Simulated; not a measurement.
A short convergence ladder for SrF2 (I4mm, 3 atoms in the cell)

```xyz
3
Lattice="0.0000 2.8855 2.8855 2.8855 0.0000 2.8855 2.8855 2.8855 0.0000" Properties=species:S:1:pos:R:3 pbc="T T T"
Sr     0.0000     0.0000     0.0500
F      1.4427     1.4427     1.4427
F      4.3282     4.3282     4.3282
```

Base method: PBE, PAW files (plane waves).

Base settings: basis.ecutwfc = 420 eV; kpoints.mp_grid.grid = 7 7 7; hamiltonian.xc = pbe; hamiltonian.pseudopotentials = {kind: paw} (the program's default PAW files); scf.occupations.method = fermi_dirac; scf.occupations.width = 0.02 eV.

**The width of Fermi-Dirac smearing**

The mesh stays at the base's, so the ladder's end is converged at best in this setting alone.

Only quantities that move along the ladder and can be compared are tabulated.

```csv
scf.occupations.width,free energy less the last step's (meV/atom),pressure (GPa),gap on the mesh (eV)
1 eV,-36.04,4.19,7.069
0.5 eV,-0.19,3.29,7.047
0.2 eV,0.00,3.28,7.047
0.1 eV,0.00,3.28,7.047
```

Widest scf.occupations.width that holds the gap on the mesh within 0.02 eV of the last step, with all finer ones: 0.5 eV; the step before is off by 0.022 eV.

Widest scf.occupations.width that holds the free energy within 0.5 meV/atom of the last step, with all finer ones: 0.5 eV; the step before is off by 36 meV/atom.

Widest scf.occupations.width that holds the pressure within 0.2 GPa of the last step, with all finer ones: 0.5 eV; the step before is off by 0.91 GPa.

On the base run: the starting cell has typed, rounded lattice constants, without a prior relaxation at this level. Its lattice was rescaled by up to half a per cent. One atom was moved a little off its site on purpose. In the base run, with a pressure of about 3 GPa the cell is away from its equilibrium volume at this level. The program's pressure includes its estimate of the finite-basis (Pulay) stress.

Keys are those of the program.
